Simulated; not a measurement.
The starting structures come from a database of crystals and need not be the phases stable at ambient conditions.

# Evanescent states of Bi2Te2Se (R-3m, not sure to be the ambient phase, 5 atoms a cell, 31.8 Å³ an atom, 2 GPa at this level) along the normal of (110)

These are r2SCAN (plane waves, PAW) values and carry that method's errors.

No gap correction and no spin-orbit coupling.

Energies count from the valence-band top; κ is the least over a 4×4 mesh across the current.

```tsv
E (eV)	κ (1/Å)	where
0.03	0.022	Γ
0.07	0.036	Γ
0.12	0.044	Γ
0.17	0.049	Γ
0.23	0.040	Γ
0.28	0.026	Γ
```

**Question.** How thick must the barrier be to attenuate the transmission by 10^4 when the electrodes' Fermi level lies at 0.03 eV, and what attenuation does that film give at 0.23 eV?

**Answer.** d = 4 ln 10 / (2 × 0.022) = 209.3 Å. At 0.23 eV it gives 4 × 0.040/0.022 = 7.3 decades.
